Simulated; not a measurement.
Start of a relaxation of Cu2Zn(Ge,Si)S4 alloy cell Cu4Zn2GeS8Si (kesterite start), prepared with a machine-learned potential:

```xyz
16
Lattice="5.3309 0.0000 0.0000 0.0000 5.3309 0.0000 0.0000 0.0000 10.5552" Properties=species:S:1:pos:R:3 pbc="T T T"
Cu     0.0000     0.0000     0.0000
Cu     2.6654     2.6654     5.2776
Cu     0.0000     2.6654     2.6597
Cu     2.6654     0.0000     7.8955
Zn     2.6655     0.0000     2.6665
Zn     0.0000     2.6654     7.8887
Si     0.0000     0.0000     5.2776
Ge     2.6654     2.6654     0.0000
S      1.3046     3.9626     1.3033
S      4.0300     1.2377     6.4907
S      1.2377     1.3010     4.0645
S      3.9626     4.0263     9.2519
S      1.3010     4.0932     6.4907
S      4.0263     1.3683     1.3033
S      1.3683     1.3046     9.2519
S      4.0932     4.0300     4.0645
```

Level of theory: PBE (plane waves to 420 eV, PAW). Scalar-relativistic, without spin–orbit coupling. Its k-point mesh 4×4×2, Fermi–Dirac width 0.01 eV.

Held fixed: nothing of the cell; free forces relaxed under 0.03 eV/Å.

Task: What does it relax into, and how much energy is released?

Result: The energy falls by 0.032 eV, and the end has space group P-4, which the start had and the run cannot lower.

```xyz
16
Lattice="5.3324 0.0000 0.0000 0.0000 5.3324 0.0000 0.0000 0.0000 10.5546" Properties=species:S:1:pos:R:3 pbc="T T T"
Cu     0.0000     0.0000     0.0000
Cu     2.6662     2.6662     5.2773
Cu     0.0000     2.6662     2.6747
Cu     2.6662     0.0000     7.8800
Zn     2.6662     0.0000     2.6700
Zn     0.0000     2.6662     7.8846
Si     0.0000     0.0000     5.2773
Ge     2.6662     2.6662     0.0000
S      1.3238     3.9601     1.3208
S      4.0474     1.2453     6.5128
S      1.2453     1.2849     4.0419
S      3.9601     4.0086     9.2339
S      1.2849     4.0870     6.5128
S      4.0086     1.3723     1.3208
S      1.3723     1.3238     9.2339
S      4.0870     4.0474     4.0419
```
